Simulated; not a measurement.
The parent structure is Ru in the hcp (Mg type) structure (space group P6_3/mmc, No. 194; a = 2.691 Å, c = 4.249 Å; relaxed with 0.1 eV smearing). Axes: x lies along a and z along c of the hexagonal cell.

Level of theory: DFT with PBEsol, PAW potentials and a 420 eV plane-wave cutoff, without spin-orbit coupling, earlier PAW set.

Before the change:

| Quantity | Result |
|---|---|
| Band gap | zero |

Modification: uniaxial strain ε_zz = +3.77 %, all other strain components held at zero, atoms relaxed at fixed cell.

Problem. Predict the new energy relative to the base.

Solution. The energy rises by 38 meV/atom.

Problem. What does the calculation give for the stress after the change?

Solution. The stress (xx, yy, zz, yz, xz, xy; compression positive) amounts to (-6.0, -6.0, -23.1, 0.0, 0.0, 0.0) GPa.

No phonon test of stability was made. All final runs are without spin polarisation.
